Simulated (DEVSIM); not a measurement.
System: Mo/Ta2O5/SiO2/p-Si capacitor, at 300 K.

| layer (left to right) | material | thickness (nm) | Na (cm⁻³) |
|---|---|---|---|
| 1 | Ta2O5 | 5.70 | - |
| 2 | SiO2 | 1.40 | - |
| 3 | Si | 7400 | 6.1e15 |

Metal gate on the left, work function 4.6 eV. Fixed charge at the semiconductor interface -5.9e11 cm⁻² (in units of +e); interface traps 1e10 cm⁻² eV⁻¹, uniform in energy, neutral level at 0.5 of the gap above the valence band.

The device is made up for the run: typed textbook-type constants, with dimensions and the other settings drawn at random. Values at 300 K.

| parameter | Ta2O5 | SiO2 | Si |
|---|---|---|---|
| gap (eV) | 4.4 | 9 | 1.124 |
| affinity (eV) | 3.3 | 0.9 | 4.05 |
| permittivity | 24 | 3.9 | 11.7 |
| Nc (cm⁻³) | - | - | 2.86e19 |
| Nv (cm⁻³) | - | - | 3.1e19 |

Model (solved in DEVSIM): 1D Poisson equation in equilibrium, Boltzmann statistics, complete ionisation; no quantum confinement or tunnelling. Metal contacts follow the ideal Schottky-Mott rule: no Fermi-level pinning, no interface dipoles.

Q: Tabulate band edges, carrier densities and field at 0.3 V on the gate.

A: Energies count from the Fermi level of the right contact; mesh points crowd at the junctions.

| x (μm) | Ec (eV) | Ev (eV) | n (cm⁻³) | p (cm⁻³) | field (V/cm) |
|---|---|---|---|---|---|
| 0.000 | 1.000 | -3.400 | < 1e2 | < 1e2 | 60000 |
| 0.001413 | 1.008 | -3.392 | < 1e2 | < 1e2 | 60000 |
| 0.003560 | 1.021 | -3.379 | < 1e2 | < 1e2 | 60000 |
| 0.005274 | 1.032 | -3.368 | < 1e2 | < 1e2 | 60000 |
| 0.006472 | 3.463 | -5.537 | < 1e2 | < 1e2 | 370000 |
| 0.007362 | 0.337 | -0.787 | 6.2e13 | 1900000 | 32000 |
| 0.009490 | 0.344 | -0.780 | 4.8e13 | 2400000 | 32000 |
| 0.01797 | 0.371 | -0.753 | 1.7e13 | 6800000 | 31000 |
| 0.03497 | 0.422 | -0.702 | 2.3e12 | 5.0e7 | 29000 |
| 0.07843 | 0.540 | -0.584 | 2.4e10 | 4.9e9 | 25000 |
| 0.1869 | 0.759 | -0.365 | 5200000 | 2.2e13 | 15000 |
| 0.5986 | 0.903 | -0.221 | 19000 | 6.1e15 | 27 |
| 1.486 | 0.903 | -0.221 | 19000 | 6.1e15 | ≈ 0 |
| 3.701 | 0.903 | -0.221 | 19000 | 6.1e15 | ≈ 0 |
| 6.239 | 0.903 | -0.221 | 19000 | 6.1e15 | ≈ 0 |
| 6.940 | 0.903 | -0.221 | 19000 | 6.1e15 | ≈ 0 |
| 7.221 | 0.903 | -0.221 | 19000 | 6.1e15 | ≈ 0 |
| 7.331 | 0.903 | -0.221 | 19000 | 6.1e15 | ≈ 0 |
| 7.385 | 0.903 | -0.221 | 19000 | 6.1e15 | ≈ 0 |
| 7.399 | 0.903 | -0.221 | 19000 | 6.1e15 | ≈ 0 |
| 7.404 | 0.903 | -0.221 | 19000 | 6.1e15 | ≈ 0 |
| 7.407 | 0.903 | -0.221 | 19000 | 6.1e15 | ≈ 0 |
